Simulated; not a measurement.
The reference is CuI in the zinc blende structure (space group F-43m, No. 216; a = 6.023 Å).

All numbers come from Kohn–Sham DFT with the r2SCAN functional, run with PAW and 500 eV plane waves, without spin-orbit coupling.

Before the change:

| Item | Result |
|---|---|
| Band gap | 1.67 eV |
| Lattice parameter a | 6.023 Å |

It is then changed as follows: Ag takes the place of Cu on all its sites, then cell and atoms are relaxed.

Tabulated Pauling electronegativity and covalent radius: Cu 1.90, 1.32 Å; Ag 1.93, 1.45 Å.

**Question.** What happens to the band gap and lattice parameter a?

**Answer.** The band gap increases by 0.15 eV, from 1.67 eV to 1.82 eV; the lattice parameter a increases by 0.553 Å (6.023 Å → 6.576 Å).

With I present, leaving out spin-orbit coupling can change the band edges. No phonon test of stability was made. The final runs are not spin-polarised.
